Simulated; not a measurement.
Take MoSe2 in the 2H-MoS2 type structure (space group P6_3/mmc, No. 194; a = 3.228 Å, c = 12.346 Å; layered, stacked along the Cartesian z axis) as the base.

Modification: the cell is scaled by 1.0134 in all directions, atoms relaxed at fixed cell.

Levels (PAW, earlier PAW set): PBEsol-D3(BJ) (420 eV, without spin-orbit coupling); PBEsol+SOC (420 eV, with spin-orbit coupling).

The geometry is relaxed with PBEsol-D3(BJ).

| Quantity | Value |
|---|---|
| PBEsol-D3(BJ) width of the top valence band | 1.51 eV |
| PBEsol-D3(BJ) band gap | 0.62 eV |
| PBEsol-D3(BJ) gap character | indirect, Γ → K–Γ (47 % along) |

With PBEsol+SOC at the same geometry, the width of the top valence band decreases by 0.033 eV (1.51 eV → 1.47 eV); the band gap stays essentially unchanged (0.62 eV against 0.61 eV); the gap character stays indirect, Γ → K–Γ (47 % along).

Single points use the geometry relaxed with PBEsol-D3(BJ). Differences between runs with and without spin-orbit coupling are approximate. The cells carry an imposed strain or load. No phonon test of stability was made.
